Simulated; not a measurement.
Consider AlN in the rock salt structure (space group Fm-3m, No. 225; a = 4.045 Å; a model cell, its experimental status unchecked).

Levels (PAW): PBEsol (420 eV, no spin-orbit coupling); HSE06 (420 eV, no SOC).

Its gap is 4.55 eV with PBEsol and 6.02 eV with HSE06.

Perturbation: cell and atoms relaxed at a pressure of 3 GPa.

With PBEsol the gap becomes 4.65 eV.

Q: If the HSE06 correction stayed the same, what would the HSE06 gap be, and what does the HSE06 run give?

A: A rigid correction of +1.47 eV gives 6.12 eV. The HSE06 run gives 6.14 eV, so the two effects roughly add.

Single points use the geometry relaxed with PBEsol. HSE06 gaps are upper bounds (no full band path). Load acts through the strain it causes; cell and atoms are relaxed under it. No phonon test of stability was made. The base started in Pnma and relaxed to Fm-3m at this level. This is not the structure that AlN has at room temperature and ambient pressure.
